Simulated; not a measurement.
The complex Ru vacancy + Cr on the Ru site in hcp Ru (the Ru site; Ru 2.66 Å away) and its isolated parts, neutral cells.

Level of theory: PBE, PAW (plane waves to 420 eV). Set-up: 48-site cell; 4×4×4 shifted k-points; no Hubbard U; finite-size errors of tenths of an eV; the relaxation kept the symmetry of the starting site; flagged in the runs: for some of the defects a host that isn't quite at rest in this cell.

```csv
defect,charge,"E_f, elements as references (eV)"
Ru vacancy,0,2.78
Cr on the Ru site,0,-0.01
```

Task: Is the complex bound, and by how much?

Result: The complex has E_f = 2.79 eV: 2.78 + -0.01 − (2.79) = -0.02 eV, within the error of this cell, so no clear binding.
